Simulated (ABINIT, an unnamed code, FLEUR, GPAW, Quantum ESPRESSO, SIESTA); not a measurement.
SiC (P6_3mc, 8 atoms in the cell) computed with different codes at matched settings

Self-consistent single point.

```yaml
crystal:
  lattice:
    - [3.02814, 0.00000, 0.00000]
    - [-1.51407, 2.62245, 0.00000]
    - [0.00000, 0.00000, 9.91336]
  atoms:
    - { symbol: Si, position: [0.00000, 0.00000, 0.00000] }
    - { symbol: Si, position: [0.00000, 0.00000, 0.50000] }
    - { symbol: Si, position: [0.66667, 0.33333, 0.75018] }
    - { symbol: Si, position: [0.33333, 0.66667, 0.25018] }
    - { symbol: C, position: [0.00000, 0.00000, 0.81216] }
    - { symbol: C, position: [0.00000, 0.00000, 0.31216] }
    - { symbol: C, position: [0.66667, 0.33333, 0.56329] }
    - { symbol: C, position: [0.33333, 0.66667, 0.06329] }
```

Shared settings, as the unnamed code writes them: kpoints.mp_grid.grid = 4 4 1; scf.occupations.method = gaussian; scf.occupations.width = 0.0147 Ry. Potentials and cutoffs stand in the table.

```json
[
 {"code": "FLEUR", "model": "PBE, all-electron FLAPW (FLEUR), scalar-relativistic valence", "pressure (GPa)": "–", "largest force (eV/Å)": "0.440", "gap on the mesh (eV)": "2.191", "cutoff": "Kmax 4.6 1/bohr"},
 {"code": "Quantum ESPRESSO", "model": "PBE, GBRV 1.5 ultrasoft (PBE) pseudopotentials", "pressure (GPa)": "15.56", "largest force (eV/Å)": "0.439", "gap on the mesh (eV)": "2.197", "cutoff": "40 Ry"},
 {"code": "unnamed code", "model": "PBE, PAW files", "pressure (GPa)": "15.77", "largest force (eV/Å)": "0.439", "gap on the mesh (eV)": "2.187", "cutoff": "default"},
 {"code": "SIESTA", "model": "GGA PBE, numerical atomic orbitals DZP, PseudoDojo PBE standard norm-conserving potentials (rewritten from UPF to PSML)", "pressure (GPa)": "17.82", "largest force (eV/Å)": "0.433", "gap on the mesh (eV)": "2.176", "cutoff": "grid 350 Ry"},
 {"code": "GPAW", "model": "PBE, GPAW PAW datasets PBE (gpaw-data 1.0.1)", "pressure (GPa)": "–", "largest force (eV/Å)": "0.438", "gap on the mesh (eV)": "2.178", "cutoff": "950 eV"},
 {"code": "ABINIT", "model": "PBE, norm-conserving pseudopotentials (PseudoDojo nc-sr-05 PBE standard)", "pressure (GPa)": "15.81", "largest force (eV/Å)": "0.438", "gap on the mesh (eV)": "2.192", "cutoff": "1116 eV"}
]
```

Size of the force on each atom (eV/Å): Sizes of forces hide their directions.

| code | Si1 | Si2 | Si3 | Si4 | C5 | C6 | C7 | C8 |
|---|---|---|---|---|---|---|---|---|
| FLEUR | 0.074 | 0.074 | 0.123 | 0.123 | 0.244 | 0.244 | 0.440 | 0.440 |
| Quantum ESPRESSO | 0.073 | 0.073 | 0.121 | 0.121 | 0.245 | 0.245 | 0.439 | 0.439 |
| unnamed code | 0.073 | 0.073 | 0.121 | 0.121 | 0.244 | 0.244 | 0.439 | 0.439 |
| SIESTA | 0.021 | 0.021 | 0.125 | 0.125 | 0.288 | 0.288 | 0.433 | 0.433 |
| GPAW | 0.068 | 0.068 | 0.122 | 0.122 | 0.248 | 0.248 | 0.438 | 0.438 |
| ABINIT | 0.071 | 0.071 | 0.121 | 0.121 | 0.246 | 0.246 | 0.438 | 0.438 |

A dash marks a value that a program does not give, or that is left out as unsure.

Gaps are read on the mesh.

The 4 4 1 mesh is too coarse for the forces, and the programs' agreement doesn't show it: on a 12 12 4 mesh, the unnamed code's largest force is 0.367 eV/Å, with 0.121 on Si1 and Si2 and 0.027 on Si3 and Si4.

The spread over the programs that give each value: pressure within 2.26 GPa; largest force within 0.007 eV/Å; gap on the mesh within 0.021 eV.

SIESTA uses small atom-centred bases, whose incompleteness enters pressures, forces and empty levels differently from a plane-wave cutoff. FLEUR treats all electrons, but the usual bases taken here (sphere radii, linearisation, local orbitals, empty states) were not tested for convergence, so the values are no reference for the others. The unnamed code's pressure is given at a fixed set of plane waves, as the other plane-wave codes print theirs; with its correction for the finite basis it is 15.92 GPa. The pressure of GPAW is left out: its cutoff lies under the one at which its stress was checked. In the pressure, SIESTA (by 2.05) lies more than 1 GPa from the median of the plane-wave programs.

On the base mesh (12 12 4) the same programs gave: the unnamed code pressure 15.52 GPa, gap on the mesh 2.208 eV; Quantum ESPRESSO pressure 15.31 GPa, gap on the mesh 2.218 eV; ABINIT pressure 15.56 GPa, gap on the mesh 2.213 eV; FLEUR gap on the mesh 2.212 eV; SIESTA pressure 17.60 GPa, gap on the mesh 2.199 eV.

The starting cell was generated: these elements placed on a structure prototype, without a prior relaxation; it need not be a known phase or ordering of this composition. Its lattice was rescaled by a random factor within 2.5 % of one.

Keys are those of the unnamed code.
